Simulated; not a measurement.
The parent structure is As in the A7 type structure (space group R-3m, No. 166; a = 3.783 Å, c = 10.109 Å (hexagonal axes)).

Structures relaxed with PBE-D3(BJ) (PAW; 420 eV plane waves; without spin-orbit coupling).

Base:

Simulated powder pattern, Co Kα, λ = 1.79026 Å (kinematic, ideal powder, no thermal factors, no anomalous dispersion; the 8 strongest lines at most, above 2 %, up to 2θ = 90°):

```
2θ (°)  I/Imax (%)    hkl
------  ----------  -----
30.81          8.2  (003)
38.00          100  (012)
53.14           32  (104)
56.48           34  (110)
62.70          8.5  (015)
70.11           17  (202)
81.25          9.6  (024)
85.27          6.5  (107)
```

After one change:

Simulated powder pattern, Co Kα, λ = 1.79026 Å (kinematic, ideal powder, no thermal factors, no anomalous dispersion; the 12 strongest lines at most, above 2 %, up to 2θ = 90°):

| 2θ (°) | I/Imax (%) |
|---|---|
| 26.02 | 30 |
| 33.06 | 14 |
| 35.64 | 68 |
| 42.55 | 100 |
| 52.41 | 23 |
| 59.06 | 43 |
| 64.37 | 27 |
| 65.62 | 14 |
| 70.92 | 9.4 |
| 75.47 | 19 |
| 78.20 | 7.3 |
| 83.76 | 10 |

Problem. Which change produced these results?
A) one layer a cell, next layer shifted by 2(a₁+a₂)/3, start R-3m
B) two layers a cell, second shifted by (a₁+a₂)/3, start P-3m1
C) two layers a cell, second turned by 180° and shifted by 2(a₁+a₂)/3, start P6_3/mmc
D) two layers a cell, second turned by 180° and shifted by [0, 0], start P6_3mc

Solution. D, two layers a cell, second turned by 180° and shifted by [0, 0], start P6_3mc. Its volume per atom is 22.72 Å³ against 20.89 Å³, and its space group is P6_3mc (No. 186).

Each relaxation kept the symmetry of its starting cell; stability was not tested.
